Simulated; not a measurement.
Functionals compared on the (111) surface of TaP in its 1x1 cell (cut with top plane P + Ta, bottom plane P + Ta), outermost plane spacing 0.19 Å in the ideal cut, in the program (plane waves, PAW). The structure was relaxed with PBE; the other rows are single points on it. Cutoff 420 eV.

Model: 40-atom slab, P20Ta20, 11.2 Å thick at the start, 8x4x1 mesh, Fermi-Dirac 0.1 eV, dipole correction, all atoms relaxed; no symmetry held; no spin, no spin-orbit, no U. These notes are the PBE run's.

| functional | work function of the top face (eV) | rough cost of the single point |
|---|---|---|
| PBE | 3.92 | – |
| LDA | 4.23 | around 13 core-minutes (rough) |
| PBEsol | 4.01 | about 11 core-minutes (a rough figure) |
| RPBE | [?] | around 11 core-minutes (rough) |

Problem. Complete the blanks.

Solution. 
- RPBE, work function of the top face (eV): 3.77

The program is a quantum-chemistry and plane-wave code.
